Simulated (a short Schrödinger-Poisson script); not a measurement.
## Gated Al0.25Ga0.75N/GaN polarisation-induced gas

Stack: gated Al0.25Ga0.75N/GaN polarisation-induced gas, at 77 K.

```tsv
layer	material	thickness (nm)	Na (cm⁻³)
1	Al0.25Ga0.75N	10	-
2	GaN	6000	7e15
```

The device is made up for the run: typed textbook-type constants, with dimensions and the other settings drawn at random. Al0.25Ga0.75N: permittivity 9.35, conduction-band edge (eV) 0.336, gap (eV) 3.91, electron mass (mₑ) 0.23, Nv at 300 K (cm⁻³) 4.6e19. GaN: permittivity 9.5, conduction-band edge (eV) 0, gap (eV) 3.43, Nv at 300 K (cm⁻³) 4.6e19.

Channel valleys (confinement mass, in-plane density-of-states mass, number): Γ 0.2, 0.2, 1. At the gate the conduction-band edge of layer 1 lies 1.17 eV − eVg above the Fermi level of the channel; the field vanishes at the back. Sheet of polarisation charge: +1.2e13 e/cm² at 10 nm from the gate. The barrier under the gate holds no holes. Gaps are held at their typed values at every temperature. Mesh 0.08 nm at interfaces.

Solved with a short Schrödinger-Poisson script written for these runs: 1D Poisson equation in equilibrium, electrons quantum, Hartree (BenDaniel-Duke, 40 states a valley, the channel's in-plane mass for all, wave functions free to enter the barrier), parabolic valleys, classical holes, full ionisation, no traps, pinning or gate leakage.

| Vg (V) | electrons (cm⁻²) | in the channel layer | C (μF/cm²) | Γ E0 (meV) | Γ E1 (meV) |
|---|---|---|---|---|---|
| 0.5 | 8.22e12 | 7.47e12 | 0.759 | -94.6 | 1.9 |
| 0.35 | 7.51e12 | 6.90e12 | 0.753 | -87.2 | 4.6 |
| 0.2 | 6.81e12 | 6.31e12 | 0.747 | -79.6 | 7.6 |
| 0.05 | 6.11e12 | 5.72e12 | 0.741 | -71.9 | 10.9 |
| -0.1 | 5.42e12 | 5.11e12 | 0.736 | -64.2 | 14.7 |
| -0.25 | 4.73e12 | 4.50e12 | 0.729 | -56.3 | 18.9 |
| -0.4 | 4.05e12 | 3.88e12 | 0.723 | -48.3 | 23.3 |
| -0.55 | 3.38e12 | 3.26e12 | 0.716 | -40.3 | 27.7 |
| -0.7 | 2.71e12 | 2.63e12 | 0.708 | -32.4 | 32.0 |
| -0.85 | 2.05e12 | 2.01e12 | 0.698 | -24.4 | 36.1 |
| -1 | 1.41e12 | 1.38e12 | 0.684 | -16.3 | 40.1 |
| -1.15 | 7.77e11 | 7.66e11 | 0.661 | -7.4 | 44.4 |
| -1.3 | 1.86e11 | 1.84e11 | 0.578 | 6.1 | 52.9 |

Gate voltages with under 1e6 electrons/cm² are left out.

Subbands count from the Fermi level.
